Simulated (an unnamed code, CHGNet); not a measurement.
**Tetragonal perovskite PbTiO₃: properties by level of theory**

Reference values: lattice constant a 3.88 Å (measured, 0 K, extrapolated to 0 K; as tabulated in Zhang et al. (2017), arXiv:1702.04817); lattice parameter c 4.155 Å (measured, 0 K, extrapolated to 0 K; as tabulated in Zhang et al. (2017), arXiv:1702.04817).

| level (code) | equilibrium lattice constant a (Å) | c axis length (Å) |
|---|---|---|
| CHGNet 0.3.0 | 3.802 | 5.011 |
| PBE+SOC (unnamed code) | 3.840 | 4.796 |
| PBEsol (unnamed code) | 3.860 | 4.263 |
| r²SCAN+SOC (unnamed code) | 3.840 | 4.505 |

Differences from the reference values (errors of the level alone only where the reference is corrected to a static lattice):

```tsv
level	lattice constant a (%)	lattice parameter c (%)
CHGNet 0.3.0	-2.01	+21
PBE+SOC	-1.03	+15.4
PBEsol	-0.52	+2.60
r²SCAN+SOC	-1.03	+8.42
```

Nearest: lattice constant a, not ranked (one source); lattice parameter c, not ranked (one source).

Machine-learned potentials (CHGNet 0.3.0) are trained on DFT data: a solid inside that data is no test of them.

Caveats: the PBE+SOC cell is over a tenth larger than the measured one, though it is the same polar tetragonal phase (P4mm): PBE stretches the c axis far too much. The unnamed code's density-functional and Hartree–Fock values are scalar-relativistic unless marked +SOC, with PAW data made under PBE.

Differences are worked out from the printed values.

Computed values are for the static lattice.

The unnamed code is a first-principles code.
